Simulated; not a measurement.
N on the 1x1 (001) surface of tetragonal MoSi2 (cut with top plane Si), one in a 2x2 cell: adsorption energies (eV for each) against ½ N2(g) (plane waves, PAW). Structures relaxed with PBE; the other functionals are single points on them, with slab and gas at the same level. No dispersion, zero-point or thermal terms. Rows are starts at which the adsorbate stayed.

Host crystal: tetragonal MoSi2, a metal or without a clear band gap (PBE).

Model: 25-atom slab, 6.3 Å thick at the start under the adsorbate (thin: gaps and levels are the slab's own), 5x5x1 mesh, Fermi-Dirac 0.1 eV, dipole correction, 12 atoms held, the rest relaxed; each run with such symmetry as its start has; spin where the adsorbate may keep a moment, no spin-orbit, no U, no dispersion correction.

```tsv
site	PBE	RPBE	r2SCAN
top Si	2.31	2.35	2.21
over Mo at depth 1.2 Å	0.29	0.45	0.46
bridge Si-Si (span 3.2 Å)	-0.60	-0.34	-0.67
```

RPBE moves the energies by 0.15 eV on average against PBE and puts 'bridge Si-Si (span 3.2 Å)' lowest, as PBE does. r2SCAN raises the energy over Mo and lowers the other two against PBE, so the shifts cancel in the signed mean (0.00 eV); it puts 'bridge Si-Si (span 3.2 Å)' lowest, as PBE does.

The program is an electronic-structure code.
